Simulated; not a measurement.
## N on the 1x1 (110) surface of zinc-blende InP (cut with top plane In + P), one in a 1x1 cell, started at the site 'bridge In-P (span 5.2 Å)'

Host crystal: zinc-blende InP, with a band gap (PBE, scalar-relativistic without spin-orbit coupling).

Computed with PBE (plane waves to 420 eV, PAW).

Slab: 11 atoms, 8.9 Å thick at the start under the adsorbate (thin: gaps and levels are the slab's own); k 6x4x1, smearing 0.01 eV, dipole-corrected; 4 atoms held, the rest relaxed; no symmetry held; spin-polarised, ending with about 0.1 μB a cell, a value that depends on the mesh; orders that need a larger cell were not tried, no spin-orbit, no U, no dispersion correction. The slab shows no gap over 0.04 eV on its mesh. At the end it is bonded to In + P. In PBE it is, or lies within 0.03 eV of, the lowest of the starts that converged.

```
Property                                                                                                                                                               Result
--------------------------------------------------------------------------------------  -------------------------------------------------------------------------------------
energy of the end state, in which the adsorbate rearranged the host, against ½ N2(g)                                                                                  1.84 eV
work function of the top face                                                                                                                                         4.92 eV
change of the step from the bottom to the top vacuum level, against the clean slab                                                                                    0.28 eV
energy released by relaxation                                                                                                                                         3.09 eV
height of the binding atom over the mean of the host atoms within 0.3 Å of the top one                                                                                75.3 pm
largest move of a host atom                                                                                                                                            1.57 Å
caution                                                                                 the host itself rearranges in this cell, so the energy holds part of a reconstruction
note                                                                                                          in the relaxation the adsorbate left its starting site by 0.8 Å
cost                                                                                                                                                  roughly 24 core-minutes
```

A negative adsorption energy means that the adsorbate is more stable on the surface than in its reference.
